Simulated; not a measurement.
Consider a 72-atom cell of (B,Al)N started in the wurtzite structure, site fractions B 0.500, Al 0.500, short-range order 0.00 in the first shell of the mixed sites (0 is random, a negative value favours unlike neighbours), space group P1 at the end. Its start:

```xyz
72
Lattice="8.7076 0.0005 -0.0246 -4.3533 7.5327 -0.0108 -0.0264 -0.0290 9.1850" Properties=species:S:1:pos:R:3 pbc="T T T"
B     -0.0564     1.6547    -0.0563
Al    -0.0019     1.7238     4.7169
B     -1.4773     4.2265    -0.0221
Al    -1.3539     4.2587     4.6921
Al    -2.8493     6.7450    -0.2416
Al    -2.9340     6.6417     4.6112
B      2.9049     1.8122    -0.0305
Al     2.8135     1.7576     4.5566
Al     1.4123     4.1406    -0.2253
B      1.5781     4.3235     4.6482
Al     0.0409     6.6173    -0.1349
B     -0.1273     6.5732     4.6350
Al     5.8185     1.6368    -0.2276
Al     5.8106     1.5809     4.7606
Al     4.2878     4.2289    -0.0207
Al     4.2439     4.2676     4.6254
B      3.0460     6.6688    -0.1535
B      2.8127     6.7170     4.6204
Al     1.4566     0.8006     2.1502
B      1.4020     1.5464     7.1156
Al     0.0550     3.4043     2.2579
B     -0.5244     3.0731     7.1431
B     -1.4562     5.8346     2.2214
B     -1.5354     5.6638     6.8503
Al     4.2940     0.8077     2.2820
Al     4.1181     0.6543     6.8077
B      2.8440     3.4667     2.2418
B      2.9792     3.3761     6.8812
Al     1.5251     5.8306     2.3347
B      2.0189     5.7024     6.8487
Al     7.2983     0.7430     2.2388
B      7.0167     0.5517     7.0024
Al     5.7925     3.4063     2.2707
B      5.8060     3.5145     7.0762
B      4.2951     5.8361     2.2203
B      4.5932     5.6047     6.9745
N     -0.0272     1.6862     1.4828
N      0.1190     1.9388     6.5305
N     -1.4421     4.3295     1.5805
N     -1.5467     3.9765     6.5155
N     -2.9193     6.5011     1.6930
N     -2.9258     6.2053     6.4292
N      2.9047     1.9063     1.6012
N      2.7066     1.8461     6.3977
N      1.6009     4.1432     1.6236
N      1.9737     4.3583     6.2175
N     -0.1154     6.5710     1.7059
N     -0.4218     6.4597     6.1412
N      5.8110     1.6506     1.6602
N      5.8767     1.4713     6.6341
N      4.2123     4.2840     1.8239
N      4.4431     4.0605     6.5378
N      3.0723     6.5848     1.4677
N      2.8324     6.7791     6.2270
N      1.3912     0.8188     3.9847
N      1.3880     1.0811     8.5642
N      0.2161     3.5007     4.1397
N     -0.2763     3.2159     8.6131
N     -1.3652     5.8924     3.8182
N     -1.4275     5.6148     8.4616
N      4.3040     0.6551     4.1884
N      4.0740     0.8470     8.6652
N      2.7538     3.4788     3.8670
N      2.8894     3.1929     8.4664
N      1.4393     5.8891     4.2004
N      1.6709     5.9031     8.3615
N      7.2501     0.6761     4.1008
N      7.3980     0.6533     8.5091
N      5.8069     3.3454     4.1130
N      5.8750     3.4458     8.5922
N      4.1250     5.9722     3.8786
N      4.2481     5.8903     8.4187
```

Calculation: PBE (plane waves to 420 eV, PAW). No spin–orbit coupling; PBE gaps are too small against experiment. Its k-point mesh 2×2×2, Fermi–Dirac width 0.01 eV.

Predict the alloy's volume, bond lengths and gap.


* **volume per atom**: 8.35 Å³
* **Al–N bonds**: 1.873 Å on average, from 1.780 to 2.012 (72)
* **B–N bonds**: 1.612 Å on average, from 1.473 to 1.783 (68)
* **check of the structure type**: not passed: over a tenth of the atoms count other neighbours than the ideal type within 1.2 times their shortest bond (scaled by covalent radii), so no mixing enthalpy is given
* **PBE gap over the mesh and listed points off it**: 2.95 eV
